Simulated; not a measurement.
A periodic cell of BN (wurtzite, the less common polytype) whose third vector is tilted, so that it holds one planar fault; atoms relaxed along the normal.

```yaml
crystal:
  lattice:
    - [4.42457, 0.00000, 0.00000]
    - [0.00000, 4.93687, 0.00000]
    - [0.00000, 4.04153, 15.30172]
  atoms:
    - { symbol: B, position: [0.00000, 0.23117, 0.04581] }
    - { symbol: N, position: [0.33333, 0.33629, 0.02954] }
    - { symbol: B, position: [0.33333, 0.71478, 0.97016] }
    - { symbol: N, position: [0.00000, 0.81934, 0.95458] }
    - { symbol: B, position: [0.50000, 0.21478, 0.97016] }
    - { symbol: N, position: [0.83333, 0.31934, 0.95458] }
    - { symbol: B, position: [0.83333, 0.73117, 0.04581] }
    - { symbol: N, position: [0.50000, 0.83629, 0.02954] }
    - { symbol: B, position: [0.00000, 0.38212, 0.18848] }
    - { symbol: N, position: [0.33333, 0.48832, 0.17090] }
    - { symbol: B, position: [0.33333, 0.80663, 0.11716] }
    - { symbol: N, position: [0.00000, 0.91303, 0.09934] }
    - { symbol: B, position: [0.50000, 0.30663, 0.11716] }
    - { symbol: N, position: [0.83333, 0.41303, 0.09934] }
    - { symbol: B, position: [0.83333, 0.88212, 0.18848] }
    - { symbol: N, position: [0.50000, 0.98832, 0.17090] }
    - { symbol: B, position: [0.00000, 0.53329, 0.33087] }
    - { symbol: N, position: [0.33333, 0.63958, 0.31319] }
    - { symbol: B, position: [0.33333, 0.95770, 0.25968] }
    - { symbol: N, position: [0.00000, 0.06404, 0.24192] }
    - { symbol: B, position: [0.50000, 0.45770, 0.25968] }
    - { symbol: N, position: [0.83333, 0.56404, 0.24192] }
    - { symbol: B, position: [0.83333, 0.03329, 0.33087] }
    - { symbol: N, position: [0.50000, 0.13958, 0.31319] }
    - { symbol: B, position: [0.00000, 0.68447, 0.47326] }
    - { symbol: N, position: [0.33333, 0.79078, 0.45554] }
    - { symbol: B, position: [0.33333, 0.10888, 0.40206] }
    - { symbol: N, position: [0.00000, 0.21520, 0.38434] }
    - { symbol: B, position: [0.50000, 0.60888, 0.40206] }
    - { symbol: N, position: [0.83333, 0.71520, 0.38434] }
    - { symbol: B, position: [0.83333, 0.18447, 0.47326] }
    - { symbol: N, position: [0.50000, 0.29078, 0.45554] }
    - { symbol: B, position: [0.00000, 0.83564, 0.61566] }
    - { symbol: N, position: [0.33333, 0.94198, 0.59791] }
    - { symbol: B, position: [0.33333, 0.26007, 0.54443] }
    - { symbol: N, position: [0.00000, 0.36637, 0.52673] }
    - { symbol: B, position: [0.50000, 0.76007, 0.54443] }
    - { symbol: N, position: [0.83333, 0.86637, 0.52673] }
    - { symbol: B, position: [0.83333, 0.33564, 0.61566] }
    - { symbol: N, position: [0.50000, 0.44198, 0.59791] }
    - { symbol: B, position: [0.00000, 0.98675, 0.75813] }
    - { symbol: N, position: [0.33333, 0.09319, 0.74025] }
    - { symbol: B, position: [0.33333, 0.41129, 0.68677] }
    - { symbol: N, position: [0.00000, 0.51754, 0.66914] }
    - { symbol: B, position: [0.50000, 0.91129, 0.68677] }
    - { symbol: N, position: [0.83333, 0.01754, 0.66914] }
    - { symbol: B, position: [0.83333, 0.48675, 0.75813] }
    - { symbol: N, position: [0.50000, 0.59319, 0.74025] }
    - { symbol: B, position: [0.00000, 0.13753, 0.90100] }
    - { symbol: N, position: [0.33333, 0.24445, 0.88254] }
    - { symbol: B, position: [0.33333, 0.56262, 0.82898] }
    - { symbol: N, position: [0.00000, 0.66862, 0.81164] }
    - { symbol: B, position: [0.50000, 0.06262, 0.82898] }
    - { symbol: N, position: [0.83333, 0.16862, 0.81164] }
    - { symbol: B, position: [0.83333, 0.63753, 0.90100] }
    - { symbol: N, position: [0.50000, 0.74445, 0.88254] }
```

k-points: Γ-centred 6×5×2 mesh; occupations: Fermi-Dirac, 0.050 eV; spin polarisation not allowed. No spin-orbit coupling.

Q: By how much is the crystal slipped, and what fault energy does PBE run with an electronic-structure code give against the unslipped cell?

A: On the pyramidal II {11-22} plane the upper crystal moved by 17/18 of 1/3<11-23>, a shift of (0.00, 4.66) Å; the fault energy is 1040 mJ/m² at the held height of the stack.
